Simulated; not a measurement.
The starting structures come from a database of crystals and need not be the phases stable at ambient conditions.

Evanescent states of BaGaBO$_{3}$F$_{2}$ (P6_3/m, not sure to be the ambient phase, 16 atoms a cell, 13.1 Å³ an atom, -5 GPa at this level) along the normal of (100)

Method: r2SCAN (plane waves, PAW).

No gap correction and no spin-orbit coupling.

Energies count from the valence-band top; κ is the least over a 6×4 mesh across the current.

```json
[
 {"E (eV)": "0.13", "κ (1/Å)": "0.209", "where": "off Γ"},
 {"E (eV)": "0.39", "κ (1/Å)": "0.305", "where": "Γ"},
 {"E (eV)": "0.65", "κ (1/Å)": "0.335", "where": "Γ"},
 {"E (eV)": "0.91", "κ (1/Å)": "0.359", "where": "Γ"},
 {"E (eV)": "1.17", "κ (1/Å)": "0.377", "where": "Γ"},
 {"E (eV)": "1.43", "κ (1/Å)": "___", "where": "Γ"},
 {"E (eV)": "1.69", "κ (1/Å)": "___", "where": "Γ"},
 {"E (eV)": "1.95", "κ (1/Å)": "___", "where": "Γ"},
 {"E (eV)": "2.21", "κ (1/Å)": "___", "where": "Γ"},
 {"E (eV)": "2.47", "κ (1/Å)": "___", "where": "Γ"},
 {"E (eV)": "2.73", "κ (1/Å)": "___", "where": "Γ"},
 {"E (eV)": "2.99", "κ (1/Å)": "___", "where": "Γ"},
 {"E (eV)": "3.25", "κ (1/Å)": "___", "where": "Γ"},
 {"E (eV)": "3.51", "κ (1/Å)": "___", "where": "Γ"},
 {"E (eV)": "3.77", "κ (1/Å)": "___", "where": "Γ"},
 {"E (eV)": "4.03", "κ (1/Å)": "___", "where": "Γ"},
 {"E (eV)": "4.29", "κ (1/Å)": "___", "where": "Γ"},
 {"E (eV)": "4.55", "κ (1/Å)": "0.328", "where": "Γ"},
 {"E (eV)": "4.81", "κ (1/Å)": "0.296", "where": "Γ"},
 {"E (eV)": "5.07", "κ (1/Å)": "0.255", "where": "Γ"},
 {"E (eV)": "5.33", "κ (1/Å)": "0.196", "where": "Γ"},
 {"E (eV)": "5.59", "κ (1/Å)": "0.093", "where": "Γ"}
]
```

Problem. What belongs in the gaps?

Solution. 
- 1.43, κ (1/Å): 0.392
- 1.69, κ (1/Å): 0.403
- 1.95, κ (1/Å): 0.411
- 2.21, κ (1/Å): 0.416
- 2.47, κ (1/Å): 0.418
- 2.73, κ (1/Å): 0.418
- 2.99, κ (1/Å): 0.415
- 3.25, κ (1/Å): 0.409
- 3.51, κ (1/Å): 0.401
- 3.77, κ (1/Å): 0.389
- 4.03, κ (1/Å): 0.373
- 4.29, κ (1/Å): 0.353
